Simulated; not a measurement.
What biaxial strain +0.18 %, plane normal [001], relaxed out of plane does to GeS

Take GeS in the GeS type structure (space group Pnma, No. 62; a = 10.6609 Å, b = 3.6812 Å, c = 4.3557 Å; layered, stacked along the Cartesian x axis) as the base. Axes: x, y, z lie along a, b, c of the conventional cell.

The change: biaxial strain +0.18 %, plane normal [001], relaxed out of plane (Cartesian); in-plane vectors clamped, the third vector and the atoms free.

The values are results of PBE-D3(BJ) (PAW, spin-orbit coupling left out), not measurements. k-mesh 3×9×8 along a, b, c (Γ-centred); smearing 0.05 eV (Fermi–Dirac), for the changed cell.

The volume per atom increases by 0.02 Å³, from 21.37 Å³ to 21.39 Å³ and the space group is still Pnma (No. 62). The shortest interatomic distance is still 246.2 pm and the pressure (mean of the normal stresses, compression positive) goes from zero to -0.09 GPa. The band gap shrinks by 0.02 eV, from 1.24 eV to 1.22 eV and the gap character remains indirect, Γ–Z (67 % along) → Γ. The smallest direct gap decreases by 0.01 eV (1.26 eV → 1.25 eV) and the width of the top valence band remains 1.40 eV. The out-of-plane strain comes out as -0.26 % and the mean in-plane stress (compression positive) comes out as -0.1 GPa.

No phonon test of stability was made. The D3 term's C6 switches between coordination references near this geometry, which can add small steps to energies.
